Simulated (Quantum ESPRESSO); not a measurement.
**A self-consistent single point of PbI₂ (P-3m1, 3 atoms in the cell) with Quantum ESPRESSO**

Computed with PBEsol, PseudoDojo standard norm-conserving (PBESOL) pseudopotentials (plane waves; Quantum ESPRESSO 7.5).

This input was run:

```fortran
&control
   calculation = 'scf'
   prefix = 'run'
   outdir = './work'
   pseudo_dir = './'
   tprnfor = .true.
   tstress = .true.
/
&system
   ibrav = 4
   celldm(1) = 8.932023409
   celldm(3) = 1.57327517543
   nat = 3
   ntyp = 2
   ecutwfc = 70
   occupations = 'smearing'
   smearing = 'fermi-dirac'
   degauss = 0.0036749
/
&electrons
   conv_thr = 1e-10
   mixing_beta = 0.5
/
ATOMIC_SPECIES
Pb   207.2000  Pb.upf
I    126.9045  I.upf
ATOMIC_POSITIONS crystal
Pb    0.000000000    0.000000000    0.000000000
I     0.666666667    0.333333333    0.740950000
I     0.333333333    0.666666667    0.259050000
K_POINTS automatic
8 8 5  0 0 0
```

Output, abridged:

```
     G-vector sticks info
     --------------------
     sticks:   dense  smooth     PW     G-vecs:    dense   smooth      PW
     Sum        1531    1531    433                76965    76965   11379

     bravais-lattice index     =            4
     lattice parameter (alat)  =       8.9320  a.u.
     unit-cell volume          =     970.9232 (a.u.)^3
     number of atoms/cell      =            3
     number of atomic types    =            2
     number of electrons       =        28.00
     number of Kohn-Sham states=           18
     kinetic-energy cutoff     =      70.0000  Ry
     charge density cutoff     =     280.0000  Ry
     scf convergence threshold =      1.0E-10
     mixing beta               =       0.5000
     number of iterations used =            8  plain     mixing
     Exchange-correlation= PBESOL
                           (   1   4  10   8   0   0   0)

     crystal axes: (cart. coord. in units of alat)
               a(1) = (   1.000000   0.000000   0.000000 )
               a(2) = (  -0.500000   0.866025   0.000000 )
               a(3) = (   0.000000   0.000000   1.573275 )

     reciprocal axes: (cart. coord. in units 2 pi/alat)
               b(1) = (  1.000000  0.577350 -0.000000 )
               b(2) = (  0.000000  1.154701  0.000000 )
               b(3) = (  0.000000 -0.000000  0.635617 )

     ./Pb.upf
     Pseudo is Norm-conserving + core correction, Zval = 14.0
     Using radial grid of 1672 points,  8 beta functions with:

     ./I.upf
     Pseudo is Norm-conserving + core correction, Zval =  7.0
     Using radial grid of 1182 points,  8 beta functions with:

     atomic species   valence    mass     pseudopotential
     Pb               14.00   207.20000     Pb( 1.00)
     I                 7.00   126.90450     I ( 1.00)

     12 Sym. Ops., with inversion, found

   Cartesian axes

     site n.     atom                  positions (alat units)
         1        Pb     tau(   1) = (   0.0000000   0.0000000   0.0000000  )
         2        I      tau(   2) = (   0.5000000   0.2886751   1.1657182  )
         3        I      tau(   3) = (  -0.0000000   0.5773503   0.4075569  )

     number of k points=    40  Fermi-Dirac smearing, width (Ry)=  0.0037
                       cart. coord. in units 2pi/alat
        k(    1) = (   0.0000000   0.0000000   0.0000000), wk =   0.0062500
        k(    2) = (   0.0000000   0.0000000   0.1271233), wk =   0.0125000
        k(    3) = (   0.0000000   0.0000000   0.2542467), wk =   0.0125000
   [... 37 lines left out ...]

     Dense  grid:    76965 G-vectors     FFT dimensions: (  48,  48,  75)

     Initial potential from superposition of free atoms

     starting charge      27.9979, renormalised to      28.0000

     Self-consistent Calculation

     iteration #  1     ecut=    70.00 Ry     beta= 0.50
     Davidson diagonalization with overlap
     ethr =  1.00E-02,  avg # of iterations =  5.1

     Threshold (ethr) on eigenvalues was too large:
     Diagonalizing with lowered threshold

     Davidson diagonalization with overlap
     ethr =  2.78E-04,  avg # of iterations =  4.5

     total energy              =    -191.46177747 Ry
     estimated scf accuracy    <       0.07462346 Ry

     iteration #  2     ecut=    70.00 Ry     beta= 0.50
     Davidson diagonalization with overlap
     ethr =  2.67E-04,  avg # of iterations =  2.2

     total energy              =    -191.47969795 Ry
     estimated scf accuracy    <       0.03381077 Ry

     iteration #  3     ecut=    70.00 Ry     beta= 0.50
     Davidson diagonalization with overlap
     ethr =  1.21E-04,  avg # of iterations =  2.0

     total energy              =    -191.48646776 Ry
     estimated scf accuracy    <       0.00139139 Ry

   [... 6 blocks of this kind left out ...]

     iteration # 10     ecut=    70.00 Ry     beta= 0.50
     Davidson diagonalization with overlap
     ethr =  5.56E-12,  avg # of iterations =  3.6

     total energy              =    -191.48662937 Ry
     estimated scf accuracy    <          3.4E-10 Ry

     iteration # 11     ecut=    70.00 Ry     beta= 0.50
     Davidson diagonalization with overlap
     ethr =  1.22E-12,  avg # of iterations =  2.7

     End of self-consistent calculation

          k = 0.0000 0.0000 0.0000 (  9607 PWs)   bands (ev):

   -13.6715 -13.6715 -13.6684 -13.6624 -13.6624  -9.2795  -8.7812  -4.4644
     1.4286   1.6102   1.6102   1.7191   1.7191   1.7752   4.7846   5.5965
     5.5965   8.3402

          k = 0.0000 0.0000 0.1271 (  9565 PWs)   bands (ev):

   -13.6715 -13.6715 -13.6684 -13.6624 -13.6624  -9.2524  -8.8174  -4.4378
     1.1999   1.5710   1.5710   1.7666   1.7666   2.0113   4.7014   5.5597
     5.5597   8.5659

   [... 38 blocks of this kind left out ...]

     the Fermi energy is     3.5039 ev

!    total energy              =    -191.48662937 Ry
     estimated scf accuracy    <          2.0E-11 Ry
     smearing contrib. (-TS)   =      -0.00000000 Ry
     internal energy E=F+TS    =    -191.48662937 Ry

     The total energy is F=E-TS. E is the sum of the following terms:
     one-electron contribution =     -86.12265702 Ry
     hartree contribution      =      54.47360517 Ry
     xc contribution           =     -54.32790187 Ry
     ewald contribution        =    -105.50967564 Ry

     convergence has been achieved in  11 iterations

     Forces acting on atoms (cartesian axes, Ry/au):

     atom    1 type  1   force =     0.00000000   -0.00000000    0.00000000
     atom    2 type  2   force =     0.00000000    0.00000000    0.01885215
     atom    3 type  2   force =     0.00000000    0.00000000   -0.01885215

     Total force =     0.026661     Total SCF correction =     0.000010

          total   stress  (Ry/bohr**3)                   (kbar)     P=      -23.81
  -0.00016279   0.00000000   0.00000000          -23.95        0.00        0.00
   0.00000000  -0.00016279   0.00000000            0.00      -23.95        0.00
   0.00000000   0.00000000  -0.00015993            0.00        0.00      -23.53

   JOB DONE.
```

The run converged in 11 iterations.

The starting cell comes from a database of computed structures (which also holds hypothetical and non-ambient phases and stackings), without a prior relaxation at this level. Its lattice was rescaled by a random factor within 2.5 % of one.

Cost on one core of a shared machine: roughly 3 min.
